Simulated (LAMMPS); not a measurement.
Segregation of Ta to boundaries in Cu (fcc) at 0 K.

Model: classical force field (static), pair style eam/alloy, file CuTa.eam.alloy; code LAMMPS.

| boundary | strongest binding | binding sites | boundary energy |
|---|---|---|---|
| Σ11 symmetric tilt [1-10] (332) | -0.21 eV | 53 % | 0.618 J/m² |
| Σ17 symmetric tilt [001] (410) | -0.42 eV | 47 % | 0.781 J/m² |
| Σ17 symmetric tilt [1-10] (223) | -0.31 eV | 53 % | 0.564 J/m² |
| Σ21 symmetric tilt [111] (4-51) | -0.23 eV | 53 % | 0.647 J/m² |
| Σ3 symmetric tilt [1-10] (112) | -0.17 eV | 42 % | 0.506 J/m² |
| Σ37 symmetric tilt [001] (610) | -0.60 eV | 50 % | 0.748 J/m² |
| Σ39 symmetric tilt [111] (5-72) | -0.32 eV | 40 % | 0.754 J/m² |
| Σ51 symmetric tilt [1-10] (772) | -0.21 eV | 47 % | 0.727 J/m² |
| Σ65 symmetric tilt [001] (810) | -0.54 eV | 55 % | 0.666 J/m² |
| Σ89 symmetric tilt [001] (850) | -0.43 eV | 60 % | 0.748 J/m² |

Caution (rows Σ17 symmetric tilt [001] (410); Σ65 symmetric tilt [001] (810)): the lowest energy was reached by under three starts, so a lower structure may have been missed.
